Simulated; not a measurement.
Input:

```
CELL_PARAMETERS angstrom
      2.80178     0.00000     0.00000
      0.00000     2.64149     4.08358
      0.00000    -2.64149     4.08358
ATOMIC_POSITIONS crystal
  Al 0.00000 0.08971 0.08971
  Al 0.50000 0.74310 0.74310
  O  0.50000 0.35224 0.90401
  O  0.50000 0.90401 0.35224
  O  0.00000 0.86943 0.86943
```

A hypothetical Al₂O₃ crystal, relaxed at a pressure of 5 GPa. No spin polarisation.

Calculations: Kohn–Sham DFT with the PBEsol functional, run with PAW and 420 eV plane waves, spin-orbit coupling left out. k-mesh 12×8×8 (Γ-centred); smearing 0.05 eV (Fermi–Dirac).

**Question.** What width of the top valence band does the calculation give?

**Answer.** 1.12 eV.

**Question.** What valence-band top at Γ (three highest levels, from the VBM) does the calculation give?

**Answer.** 0.00, -1.06, -1.07 eV.

Relaxations keep the symmetry of their start, so a distortion to a lower symmetry or another phase is not found.
